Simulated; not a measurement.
CsPbBr3, response to strain

Base system: CsPbBr3 in the cubic perovskite structure (space group Pm-3m, No. 221).

```
CELL_PARAMETERS angstrom
      6.00278     0.00000     0.00000
      0.00000     6.00278     0.00000
      0.00000     0.00000     6.00278
ATOMIC_POSITIONS crystal
  Cs 0.00000 0.00000 0.00000
  Pb 0.50000 0.50000 0.50000
  Br 0.00000 0.50000 0.50000
  Br 0.50000 0.50000 0.00000
  Br 0.50000 0.00000 0.50000
```

Cartesian axes are those of the cell as printed.

Strains are applied to the cell and any free atomic positions relax; under biaxial strain the out-of-plane vector relaxes too.

Calculations: PBE, PAW, 420 eV (scalar-relativistic without spin-orbit coupling).

```json
[
 {"change": "base", "gap character": "direct at R", "hole mass": "0.18 mₑ (at R)", "band gap": "1.78 eV"},
 {"change": "biaxial strain −3.69 %, plane normal [001], relaxed out of plane", "gap character": "direct at A", "hole mass": "0.18 mₑ out of plane, 0.13 mₑ in plane (at R)", "band gap": "1.30 eV"},
 {"change": "biaxial strain −0.70 %, plane normal [001], relaxed out of plane", "gap character": "direct at A", "hole mass": "0.18 mₑ out of plane, 0.17 mₑ in plane (at R)", "band gap": "1.70 eV"},
 {"change": "biaxial strain +4.86 %, plane normal [001], relaxed out of plane", "gap character": "direct at A", "hole mass": "0.16 mₑ out of plane, 0.27 mₑ in plane (at R)", "band gap": "1.88 eV"},
 {"change": "biaxial strain +0.95 %, plane normal [110], relaxed out of plane", "gap character": "direct at T", "hole mass": "–", "band gap": "1.78 eV"},
 {"change": "biaxial strain +2.29 %, plane normal [111], relaxed out of plane", "gap character": "direct at T", "hole mass": "(withheld)", "band gap": "(withheld)"},
 {"change": "isotropic strain −3.49 %", "gap character": "direct at R", "hole mass": "0.12 mₑ (at R)", "band gap": "1.35 eV"},
 {"change": "isotropic strain +3.38 %", "gap character": "direct at R", "hole mass": "0.23 mₑ (at R)", "band gap": "2.06 eV"},
 {"change": "tensor shear ε_xz = −2.02 %", "gap character": "direct at T", "hole mass": "–", "band gap": "1.73 eV"}
]
```

Q: What belongs in the blanks?

A: 
- biaxial strain +2.29 %, plane normal [111], relaxed out of plane, hole mass: 0.20 mₑ out of plane, 0.18 mₑ in plane (at R)
- biaxial strain +2.29 %, plane normal [111], relaxed out of plane, band gap: 1.74 eV

Spin-orbit coupling, missing from the scalar runs, can matter with Pb. Effective masses come from finite differences of ±0.01 Å⁻¹. Whether these cells are dynamically stable was not tested. Many cubic perovskites are stable only at high temperature; tilts and polar distortions were not tested. This is not the structure that CsPbBr3 has at room temperature and ambient pressure. The k-point labels of the gaps follow each cell's own Brillouin zone. The R given with the hole masses is that of the cubic cell, which becomes A or T in the strained cells.
